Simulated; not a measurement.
## Mn3GaN: response to strain

Base system: Mn$_{3}$GaN in the anti-perovskite structure (space group Pm-3m, No. 221; a = 3.723 Å; ferromagnetic). Axes: x, y, z lie along the cube axes.

Strains are applied to the cell and any free atomic positions relax.

Calculations: PBEsol (PAW; 420 eV plane waves; no spin-orbit coupling).

Notes on the quantities. energy relative to the base: free energy F.

| variant | pressure | energy relative to the base | largest site moment | volume per atom |
|---|---|---|---|---|
| base | 0.0 GPa | 0 meV/atom | 0.84 μB | 10.32 Å³ |
| isotropic strain +2.40 % | -15.6 GPa | +40 meV/atom | 0.96 μB | 11.08 Å³ |
| uniaxial strain ε_zz = −0.56 % | 1.5 GPa | +0.5 meV/atom | 0.84 μB | 10.26 Å³ |
| uniaxial strain ε_zz = +2.79 % | … | … | … | 10.60 Å³ |
| tensor shear ε_xy = +3.99 % | 1.2 GPa | +26 meV/atom | 0.87 μB | 10.30 Å³ |

**Question.** Complete the table.

**Answer.** 
- uniaxial strain ε_zz = +2.79 %, pressure: -6.4 GPa
- uniaxial strain ε_zz = +2.79 %, energy relative to the base: +12 meV/atom
- uniaxial strain ε_zz = +2.79 %, largest site moment: 0.90 μB

The magnetic state is the one reached from the starting moments; only collinear ferromagnetic order was run. Real Mn$_{3}$GaN is at low temperature a non-collinear, triangular antiferromagnet with larger Mn moments and a larger cell, so these values describe the low-moment ferromagnetic state, not the ground state. Without a gap, meshes like the base's 13×13×13 leave anisotropic stresses uncertain by several tenths of a GPa, and small strain energies with them. No phonon test of stability was made.
